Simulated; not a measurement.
Worked example: self-consistent single point of WC (P1, 2 atoms in the cell) in the unnamed code.

Method of the run: PBE (plane waves, PAW; the unnamed code).

```xyz
2
Lattice="2.9166 0.0000 0.0000 -1.4583 2.5258 0.0000 0.0000 0.0000 2.8394" Properties=species:S:1:pos:R:3 pbc="T T T"
W     -0.0097    -0.0118     0.0132
C      1.4680     0.8538     1.4065
```

Reference input (self-consistent single point, DFT, PBE, plane waves, default PAW files): kpoints.mp_grid.grid = 10 10 9; hamiltonian.xc = pbe; hamiltonian.pseudopotentials = {kind: paw} (the program's default PAW files); scf.occupations.method = fermi_dirac; scf.occupations.width = 0.1 eV. This run's input differs from it in these lines:

```diff
@@ -19,3 +19,3 @@
     method: fermi_dirac
-    width: 0.1
+    width: 0.8
 output:
```

The program printed (abridged):

```
SCF iter   1: F=—  HF=-10636.616602 eV  |F-HF|=—  |Δ(HF+E_count)|=         —  Δρ=1.14e-2  dr2=2.29e-2  ethr=1.77e-3  ⟨swp⟩=5.2  Hψ=33288  notcnv=0
all-band conjugate gradients solve this SCF's bands
preconditioner: auto → none
SCF iter   2: F=—  HF=-10636.615034 eV  |F-HF|=—  |Δ(HF+E_count)|=   1.57e-3  Δρ=7.30e-3  dr2=1.05e-2  ethr=1.27e-4  ⟨swp⟩=1.0  Hψ=10396  notcnv=0
SCF iter   3: F=—  HF=-10636.613211 eV  |F-HF|=—  |Δ(HF+E_count)|=   1.82e-3  Δρ=7.64e-4  dr2=9.55e-5  ethr=5.85e-5  ⟨swp⟩=2.7  Hψ=10231  notcnv=0
SCF iter   4: F=—  HF=-10636.613216 eV  |F-HF|=—  |Δ(HF+E_count)|=   4.40e-6  Δρ=1.18e-4  dr2=2.86e-6  ethr=5.31e-7  ⟨swp⟩=2.5  Hψ=10829  notcnv=0
iter 5 did not close the SCF: its close was put off for the readings that it lacked (scf_convergence_deferred on its scf_iter line)
SCF iter   5: F=-10636.613215 eV  HF=-10636.613215 eV  |F-HF|=3.84e-8  |Δ(HF+E_count)|=   1.05e-6  Δρ=2.15e-5  dr2=7.41e-8  ethr=1.59e-8  ⟨swp⟩=2.2  Hψ=9607  notcnv=0
SCF iter   6: F=-10636.613215 eV  HF=-10636.613215 eV  |F-HF|=4.82e-10  |Δ(HF+E_count)|=   2.20e-9  Δρ=4.16e-6  dr2=1.39e-9  ethr=4.12e-10  ⟨swp⟩=2.7  Hψ=26408  notcnv=0
SCF 1 converged in 6 iterations: F = -10636.613215 eV  dr2 = 1.39e-9
Free energy (F): -10636.613215 eV
Internal energy: -10635.188218 eV  (E = F + TS)
E sigma→0 (E₀):  -10635.900717 eV
Entropy (-TS):   -1.424996 eV (-712.498 meV/atom)
Fermi energy:    20.882645 eV
--- Forces (eV/Å), atoms counted from 1 ---
  atom   1  W      0.26331047     0.33291107    -0.35580984
  atom   2  C     -0.26330309    -0.33289942     0.35578851
--- Stress (GPa, compression-positive) ---
        9.515133      -0.698942      -0.172968
       -0.698942      11.247583      -0.226336
       -0.172968      -0.226336       8.951057
  P = ⅓ Tr σ = 9.9046 GPa (99.046 kbar)
  The stress holds the Pulay correction. Without it, at fixed plane waves, as pw.x and ABINIT print it: P = 9.5960 GPa
```

The run converged in 6 iterations. Against the reference run the free energy goes down by 280 meV/atom, the pressure goes from 2.80 to 9.90 GPa and the largest force goes from 0.600 to 0.554 eV/Å. The full log also holds: “iter 5 did not close the SCF: its close was put off for the readings that it lacked (scf_convergence_deferred on its scf_iter line)”.

The starting cell comes from a database of computed structures (which also holds hypothetical and non-ambient phases and stackings), without a prior relaxation at this level. Its atoms were displaced at random from the sites of space group no. 187. Spin polarisation is off. Most of the pressure of about 10 GPa comes from the wide smearing (0.8 eV), not from the cell's volume: at 0.1 eV the same cell has 2.80 GPa. The unnamed code's pressure includes its estimate of the finite-basis (Pulay) stress.

Keys are those of the unnamed code.
